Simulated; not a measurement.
**A computed series for CaO: element substitutions**

Consider CaO in the rock salt structure (space group Fm-3m, No. 225; a = 4.831 Å).

Each row replaces one element on all its sites; cell and atoms are relaxed.

Levels (PAW): PBE (420 eV, without spin-orbit coupling); PBEsol (420 eV, no SOC).

The base cell above is that of PBE; each level relaxes its own structures.

```csv
case,"volume per atom, PBE","volume per atom, PBEsol"
Ca → Sr,17.53 Å³,16.80 Å³
O → F,18.74 Å³,17.36 Å³
O → S,23.29 Å³,22.34 Å³
```

PBE lies above PBEsol in every row, by 0.72 Å³ to 1.38 Å³. They put the cases in the same order.

No phonon test of stability was made. As relaxed here, CaF is a hypothetical phase, not in the database extracts checked. All final runs are without spin polarisation. An odd electron count without spin: CaF.
